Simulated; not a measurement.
A geometry from early in the relaxation of a slab of composition MoP (16 atoms a cell, 20.5 Å from the lowest to the highest atom), built from the crystal MoP of space group 187, at the in-plane lattice given.

```
CELL_PARAMETERS angstrom
      3.23476     0.00000     0.00000
      0.00000     3.18228     0.00000
      0.00000     0.00000    38.00000
ATOMIC_POSITIONS crystal
  Mo 0.54068 0.00000 0.21053
  P  0.04068 0.50000 0.23510
  Mo 0.04068 0.00000 0.28425
  P  0.54068 0.50000 0.30882
  Mo 0.54068 0.00000 0.35797
  P  0.04068 0.50000 0.38254
  Mo 0.04068 0.00000 0.43169
  P  0.54068 0.50000 0.45626
  Mo 0.54068 0.00000 0.50541
  P  0.04068 0.50000 0.52998
  Mo 0.04068 0.00000 0.57913
  P  0.54068 0.50000 0.60370
  Mo 0.54068 0.00000 0.65285
  P  0.04068 0.50000 0.67742
  Mo 0.04068 0.00000 0.72657
  P  0.54068 0.50000 0.75114
```

Model: 16-atom slab, 9x9x1 mesh, Fermi-Dirac 0.1 eV, dipole correction, one frame; symmetry of the start imposed; no spin, no spin-orbit, no U.

Task: Which of the free atoms feel forces over three tenths of the largest in PBE, and what are they?

Result: 

```
atom  Fx (eV/Å)    Fy     Fz
----  ---------  ----  -----
Mo1        0.00  0.00   1.81
P2         0.00  0.00  -1.71
Mo15       0.00  0.00  -1.05
P16        0.00  0.00   0.83
```
